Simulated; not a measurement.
Cell and atoms of amorphous Ge₂₀S₄₀:

```xyz
60
Lattice="11.4760 0.3809 -0.5999 0.3809 11.9134 0.2527 -0.5999 0.2527 11.6831" Properties=species:S:1:pos:R:3 pbc="T T T"
Ge     1.1629    11.2830    10.1980
Ge     8.0240    11.4911     9.5533
Ge     9.7068     5.3884    10.0749
Ge     1.7767    10.6554     3.3423
Ge     6.7546     5.2798     5.3970
Ge     8.4649    10.1506     6.9407
Ge     5.3562     4.2589     2.4071
Ge     3.3563     7.6043     3.3463
Ge    11.1236     4.0586     1.0416
Ge     8.5029     8.2194    10.7463
Ge     3.7454     0.8851     9.6584
Ge     9.8745     4.0056     4.4368
Ge     0.9202     9.0707     8.2177
Ge     9.7719     6.6916     6.5601
Ge     3.8665     4.0273    11.3583
Ge     4.9153     0.5395     2.9777
Ge     4.7570     3.6153     8.0291
Ge     0.8295     1.5462     3.9723
Ge     9.4048    11.4299     3.9496
Ge     8.4616    10.2962     1.2029
S      7.6313     6.1265    10.0226
S     10.0028     3.2627    10.7791
S     -0.1598     2.1403     5.8898
S      6.2356    12.0276     5.4345
S      6.4805     3.4542     0.6272
S      3.5507     1.7758     7.6175
S      8.0860     3.5055     5.7162
S     11.3637     6.1238     0.1710
S      7.5849     7.0422     6.5589
S      2.9477    10.5356     1.4518
S      2.8821    12.0768     4.7761
S      3.9340     8.9774     6.7861
S      2.6014     7.6621     7.7221
S      1.5522     3.2708     2.7423
S     10.9271     5.6117     8.1467
S      3.8489     5.1102     9.4305
S      3.6402     5.1822     1.2124
S      9.0672    12.1909     7.7103
S      6.5589     5.9774     3.2868
S      1.0950    11.1768     7.7283
S      7.1997     9.5257     8.7414
S      9.7509     9.4006     2.7311
S     10.6099     6.1202     4.5696
S      7.1455     8.8382     0.1615
S      4.7706     2.8219     3.9472
S      4.4749     9.5532     2.4516
S     10.3665     8.9401     6.3403
S      4.7905     7.9136     5.2834
S      1.4338     8.6952     4.2363
S      7.2097    10.2430     5.0527
S      6.7470     2.8765     8.9751
S      3.6807    10.7156    10.1084
S      7.8487    12.1905     2.2439
S      9.3605    11.3416    11.2882
S      4.7543     5.1443     6.3970
S      2.7693     2.0448    11.3075
S     11.1045     0.5276     2.0561
S      9.3133     3.5721     2.3124
S      6.1438     1.2553    10.1039
S      0.4821     8.9781    10.3560
```

Computed with PBE-D3(BJ), scalar-relativistic without spin-orbit coupling (plane waves to 420 eV, PAW).

A CHGNet melt-quench gave the starting glass, which DFT then relaxed. The hot cell started wider than the set density and was brought back towards it in steps. It is the lowest in DFT energy of 4 quenches. It is a model cell: composition and starting density were chosen by hand, and all elements were melted together. The geometry includes D3(BJ) dispersion. Its density started from a set value of 2.83 and ended at 2.86 g/cm³. Cooling (nominally 43 K/ps over its main leg) ran many orders faster than in experiment, which tends to leave more defects and strain. A cell of this size samples the disorder only roughly. Volume and shape were free in the relaxation.

Bonds are counted up to Ge-Ge 2.85 Å, Ge-S 2.62 Å, S-S 2.39 Å.

Q: Give the coordination numbers, mean bond lengths and angles.

A: 
```
Quantity                                                Value
-----------------------  ------------------------------------
Mean coordination of Ge  3.60 (3 with 2, 2 with 3, 15 with 4)
Mean coordination of S             2.05 (38 with 2, 2 with 3)
Mean Ge-S bond           2.287 Å (spread 0.087 Å, 72 counted)
Mean S-S bond             2.066 Å (spread 0.020 Å, 5 counted)
Bond angle at Ge                     mean 107.6°, spread 9.1°
Bond angle at S                      mean 96.8°, spread 11.2°
```

Q: Which atoms depart from the most common coordination of their element?

A: Ge1 has 3 (S60 2.41 Å, S40 2.47 Å, S52 2.58 Å); Ge8 has 3 (S49 2.38 Å, S46 2.42 Å, S48 2.43 Å); Ge10 has 2 (S21 2.38 Å, S44 2.41 Å; S41 at 2.72 Å just beyond); Ge16 has 2 (S24 2.43 Å, S45 2.48 Å); Ge19 has 2 (S42 2.39 Å, S53 2.43 Å; S50 at 2.73 Å just beyond); S47 has 3 (Ge6 2.33 Å, Ge14 2.34 Å, Ge13 2.45 Å); S59 has 3 (S51 2.07 Å, Ge2 2.39 Å, Ge11 2.47 Å).

Q: What Bader charges do the atoms carry, from a run on one k-point at (1/4, 1/4, 1/4)?

A: Means (range): Ge +1.17 e (+0.81 to +1.33), S -0.58 e (-0.75 to +0.05).
```json
[
 {"atom": "Ge1", "charge (e)": "+0.82"},
 {"atom": "Ge2", "charge (e)": "+1.24"},
 {"atom": "Ge3", "charge (e)": "+1.29"},
 {"atom": "Ge4", "charge (e)": "+1.30"},
 {"atom": "Ge5", "charge (e)": "+1.33"},
 {"atom": "Ge6", "charge (e)": "+1.23"},
 {"atom": "Ge7", "charge (e)": "+1.31"},
 {"atom": "Ge8", "charge (e)": "+0.81"},
 {"atom": "Ge9", "charge (e)": "+1.30"},
 {"atom": "Ge10", "charge (e)": "+0.83"},
 {"atom": "Ge11", "charge (e)": "+1.25"},
 {"atom": "Ge12", "charge (e)": "+1.30"},
 {"atom": "Ge13", "charge (e)": "+1.26"},
 {"atom": "Ge14", "charge (e)": "+1.29"},
 {"atom": "Ge15", "charge (e)": "+1.28"},
 {"atom": "Ge16", "charge (e)": "+0.88"},
 {"atom": "Ge17", "charge (e)": "+1.24"},
 {"atom": "Ge18", "charge (e)": "+1.30"},
 {"atom": "Ge19", "charge (e)": "+0.82"},
 {"atom": "Ge20", "charge (e)": "+1.29"},
 {"atom": "S21", "charge (e)": "-0.70"},
 {"atom": "S22", "charge (e)": "-0.66"},
 {"atom": "S23", "charge (e)": "-0.66"},
 {"atom": "S24", "charge (e)": "-0.35"},
 {"atom": "S25", "charge (e)": "-0.67"},
 {"atom": "S26", "charge (e)": "-0.62"},
 {"atom": "S27", "charge (e)": "-0.67"},
 {"atom": "S28", "charge (e)": "-0.67"},
 {"atom": "S29", "charge (e)": "-0.66"},
 {"atom": "S30", "charge (e)": "-0.36"},
 {"atom": "S31", "charge (e)": "-0.67"},
 {"atom": "S32", "charge (e)": "+0.05"},
 {"atom": "S33", "charge (e)": "-0.32"},
 {"atom": "S34", "charge (e)": "-0.62"},
 {"atom": "S35", "charge (e)": "-0.65"},
 {"atom": "S36", "charge (e)": "-0.65"},
 {"atom": "S37", "charge (e)": "-0.66"},
 {"atom": "S38", "charge (e)": "-0.62"},
 {"atom": "S39", "charge (e)": "-0.65"},
 {"atom": "S40", "charge (e)": "-0.72"},
 {"atom": "S41", "charge (e)": "-0.60"},
 {"atom": "S42", "charge (e)": "-0.72"},
 {"atom": "S43", "charge (e)": "-0.65"},
 {"atom": "S44", "charge (e)": "-0.68"},
 {"atom": "S45", "charge (e)": "-0.75"},
 {"atom": "S46", "charge (e)": "-0.38"},
 {"atom": "S47", "charge (e)": "-0.68"},
 {"atom": "S48", "charge (e)": "-0.34"},
 {"atom": "S49", "charge (e)": "-0.71"},
 {"atom": "S50", "charge (e)": "-0.32"},
 {"atom": "S51", "charge (e)": "-0.27"},
 {"atom": "S52", "charge (e)": "-0.66"},
 {"atom": "S53", "charge (e)": "-0.73"},
 {"atom": "S54", "charge (e)": "-0.67"},
 {"atom": "S55", "charge (e)": "-0.59"},
 {"atom": "S56", "charge (e)": "-0.67"},
 {"atom": "S57", "charge (e)": "-0.70"},
 {"atom": "S58", "charge (e)": "-0.66"},
 {"atom": "S59", "charge (e)": "-0.32"},
 {"atom": "S60", "charge (e)": "-0.73"}
]
```
